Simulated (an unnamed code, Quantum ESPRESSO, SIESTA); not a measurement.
Code comparison for ScCl₃ (R-3, 8 atoms in the cell)

Self-consistent single point.

```
ScCl3
1.0
    3.20436     1.85004     6.08369
   -3.20436     1.85004     6.08369
    0.00000    -3.70008     6.08369
Sc Cl
2 6
Cartesian
  0.00000   0.00000   6.08345
  0.00000   0.00000  12.16762
  0.90084   1.85054   7.49888
 -0.90084  -1.85054  10.75219
 -2.05303  -0.14512   7.49888
  2.05303   0.14512  10.75219
  1.15219  -1.70542   7.49888
 -1.15219   1.70542  10.75219
```

Shared settings, as the unnamed code writes them: kpoints.mp_grid.grid = 4 4 4; scf.occupations.method = fermi_dirac; scf.occupations.width = 0.02 eV. Potentials and cutoffs stand in the table.

```
code                                                                                                                                        model  pressure (GPa)  largest force (eV/Å)  gap on the mesh (eV)       cutoff
----------------  -------------------------------------------------------------------------------------------------------------------------------  --------------  --------------------  --------------------  -----------
unnamed                                                                                                         PBEsol+U, PAW files made with PBE            1.74                 0.221                 4.665      default
Quantum ESPRESSO                                                          PBEsol+U, PseudoDojo standard norm-conserving (PBESOL) pseudopotentials            1.60                 0.198                 4.692        80 Ry
SIESTA            GGA PBEsol+U, numerical atomic orbitals DZP, PseudoDojo PBEsol standard norm-conserving potentials (rewritten from UPF to PSML)            2.04                 0.529                 4.401  grid 350 Ry
```

Hubbard term: [{species: Sc, l: d, u_eff: 5.0}] eV.

Gaps are read on the mesh.

On the unnamed code's run: spin polarisation is off. The U value is a test value.

The spread over the programs that give each value: pressure within 0.44 GPa; largest force within 0.331 eV/Å; gap on the mesh within 0.291 eV.

SIESTA uses small atom-centred bases, whose incompleteness enters pressures, forces and empty levels differently from a plane-wave cutoff. The unnamed code's pressure is given at a fixed set of plane waves, as the other plane-wave codes print theirs. The unnamed code and Quantum ESPRESSO both apply U to orthogonalised atomic orbitals, SIESTA to localised projectors of its own, which can move gaps, forces and pressures. In the gap, SIESTA (by 0.277) lies more than 0.12 eV from the median of the plane-wave programs. In the force vectors, SIESTA (by 0.319) lies more than 0.08 eV/Å from the median of the plane-wave programs.

The starting cell comes from a database of computed structures (which also holds hypothetical and non-ambient phases and stackings), without a prior relaxation at this level.

Keys are those of the unnamed code.
